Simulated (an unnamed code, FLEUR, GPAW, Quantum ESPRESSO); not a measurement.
**LaP2Pd2 (I4/mmm, 5 atoms in the cell) computed with different codes at matched settings**

Self-consistent single point.

```xyz
5
Lattice="-2.1517 2.1517 5.0745 2.1517 -2.1517 5.0745 2.1517 2.1517 -5.0745" Properties=species:S:1:pos:R:3 pbc="T T T"
La     0.0000     0.0000     0.0000
P      0.0000     0.0000     3.9263
P      0.0000     0.0000     6.2228
Pd     0.0000     2.1517     2.5373
Pd     2.1517     0.0000     2.5373
```

All programs got the same cell, k-point mesh and kind of occupations (in the unnamed code's words: kpoints.mp_grid.grid = 8 8 8; scf.occupations.method = gaussian; scf.occupations.width = 0.2 eV); potentials, basis and cutoffs are each program's usual ones.

| code | model | pressure (GPa) | largest force (eV/Å) | cutoff |
|---|---|---|---|---|
| FLEUR | LDA (Vosko-Wilk-Nusair), all-electron FLAPW (FLEUR), scalar-relativistic valence | – | 0.520 | Kmax 4 1/bohr |
| GPAW | LDA (Perdew-Wang 92), GPAW PAW datasets LDA (gpaw-data 1.0.1) | -13.08 | 0.500 | 800 eV |
| Quantum ESPRESSO | LDA (PZ), GBRV 1.5 ultrasoft (LDA) pseudopotentials | -13.27 | 0.494 | 40 Ry |
| unnamed code | LDA (PW92), PAW files made with PBE | -13.55 | 0.519 | default |

A dash marks a value that a program does not give, or that is left out as unsure.

The spread over the programs that give each value: pressure within 0.47 GPa; largest force within 0.026 eV/Å.

The starting cell comes from a database of computed structures (which also holds hypothetical and non-ambient phases and stackings), without a prior relaxation at this level. Its lattice was rescaled by a random factor within 2.5 % of one. On the unnamed code's run: Spin polarisation is off; with an odd number of electrons in the cell that forces a metal, and a magnetic state may lie lower. In the base run, with a pressure of about -14 GPa the cell is away from its equilibrium volume at this level.

Problem. Why do the programs differ, and what cannot be compared?

Solution. Differences of this kind can come from the potentials, where these differ, and from what each basis and cutoff leave unconverged. The valence holds different numbers of electrons (FLEUR 53, GPAW 53, Quantum ESPRESSO 53, the unnamed code 57). The zero of total energies and Fermi levels follows the potentials and each program's conventions, so they are not compared here. FLEUR treats all electrons, but the usual bases taken here (sphere radii, linearisation, local orbitals, empty states) were not tested for convergence, so the values are no reference for the others. The unnamed code's pressure is given at a fixed set of plane waves, as the other plane-wave codes print theirs. The same LDA comes in different parametrisations, which differ slightly.

Left out of this page: ABINIT (stopped by limits of time or memory); Elk (not drawn, or without a comparable value).

Keys are those of the unnamed code.
